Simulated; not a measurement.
Start of a relaxation of (C)5/(BN)7 zinc blende (110) superlattice on BN:

```xyz
24
Lattice="2.5630 0.0000 0.0000 0.0000 3.6247 0.0000 0.0000 0.0000 15.1982" Properties=species:S:1:pos:R:3 pbc="T T T"
C      0.0000     0.0000     0.0000
C      1.2815     0.9062     0.0000
C      1.2815     1.8123     1.2455
C      0.0000     2.7185     1.2455
C      0.0000     0.0000     2.4910
C      1.2815     0.9062     2.4910
C      1.2815     1.8123     3.7365
C      0.0000     2.7185     3.7365
C      0.0000     0.0000     4.9820
C      1.2815     0.9062     4.9820
B      1.2815     1.8123     6.2456
N      0.0000     2.7185     6.2456
B      0.0000     0.0000     7.5271
N      1.2815     0.9062     7.5271
B      1.2815     1.8123     8.8086
N      0.0000     2.7185     8.8086
B      0.0000     0.0000    10.0901
N      1.2815     0.9062    10.0901
B      1.2815     1.8123    11.3716
N      0.0000     2.7185    11.3716
B      0.0000     0.0000    12.6532
N      1.2815     0.9062    12.6532
B      1.2815     1.8123    13.9347
N      0.0000     2.7185    13.9347
```

Method: PBE (plane waves to 420 eV, PAW). Scalar-relativistic, without spin–orbit coupling. Its k-point mesh 9×7×2, Fermi–Dirac width 0.01 eV.

Held fixed: cell quantities a, b, angles; free forces relaxed under 0.02 eV/Å.

**Question.** What does it relax into, and how much energy is released?

**Answer.** The energy falls by 0.189 eV, and the end has space group Pmm2, which the start had and the run cannot lower.

```xyz
24
Lattice="2.5630 0.0000 0.0000 0.0000 3.6247 0.0000 0.0000 0.0000 15.3044" Properties=species:S:1:pos:R:3 pbc="T T T"
C      0.0000    -0.0346    -0.0041
C      1.2815     0.8551    -0.0051
C      1.2815     1.7535     1.2507
C      0.0000     2.6562     1.2425
C      0.0000    -0.0525     2.5084
C      1.2815     0.8529     2.5084
C      1.2815     1.7535     3.7662
C      0.0000     2.6562     3.7743
C      0.0000    -0.0346     5.0210
C      1.2815     0.8551     5.0220
B      1.2815     1.8232     6.3115
N      0.0000     2.7541     6.3050
B      0.0000     0.0459     7.5949
N      1.2815     0.9493     7.6084
B      1.2815     1.8532     8.8808
N      0.0000     2.7592     8.8754
B      0.0000     0.0431    10.1606
N      1.2815     0.9487    10.1606
B      1.2815     1.8532    11.4405
N      0.0000     2.7592    11.4458
B      0.0000     0.0459    12.7263
N      1.2815     0.9493    12.7129
B      1.2815     1.8232    14.0098
N      0.0000     2.7541    14.0162
```
